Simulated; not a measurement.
MoS2: shear stress against shear

MoS2 (2H layered, P6_3/mmc, 16.336 Å³/atom and stress up to 0.01 GPa in the relaxed cell, c along z) under an engineering shear γ in the xz plane. PBEsol-D3(BJ) in a plane-wave DFT program (PAW, default set), 420 eV, 12×12×3 Γ-centred mesh, Fermi-Dirac smearing 0.05 eV; ions are relaxed, or left where forces stay under 0.02 eV/Å, within the symmetry of each cell. Against the start cell, which lies near the measured one, the relaxed cell differs by -7.9 % in volume and -4.8 % in c; the values below rest on it. Stress is positive for a compressed cell. At 0.66 % the ions stopped slightly short of full relaxation, which makes that row's stress somewhat too large in size and adds to the scatter about a line.

Here s stands for strain and y for shear stress.

| strain (%) | shear stress (GPa) |
|---|---|
| 0.00 | 0.00 |
| 0.66 | -0.25 |
| 1.34 | -0.45 |
| 2.00 | -0.65 |
| 4.00 | ? |

The 4 complete rows are fitted with a straight line, y against s. Means: s 1.0000, y -0.338. About the means, the sum of products is -0.71800 and the sum of squares of s is 2.2312; the slope is their ratio. Least squares gives y = -0.016 - 0.3218·s. Residuals (row less fit): 0.016, -0.022, -0.003, 0.010; standard error 0.020 (degrees of freedom: 2). The slope gives the elastic constant C44 = 32 ± 1 GPa (± standard error of the fit, which holds the terms cut off).

**Question.** Estimate the missing y (s = 4.00); what did the run itself give?

**Answer.** y = -0.016 - 0.3218 × 4.00 = -1.303 GPa. The calculation gives -1.23 GPa, 0.073 GPa above the prediction (5.9 % of the range of y in the table). The row lies outside the fitted rows, so this is an extrapolation. From the scatter of the fitted rows alone, a prediction at this place has a standard error of 0.047 GPa, so the miss is 1.6 times that.

A polynomial of degree 3 through the 6 other runs of the series gives -1.28 there. Rows are the converged runs of the series near zero and its far end, less any whose ions stayed unrelaxed beside relaxed ones; series whose fitted rows scatter by over a few per cent of the range, as at a crossing or softening among them, aren't shown in this form. Most that stay on the fit to the last digits aren't either.
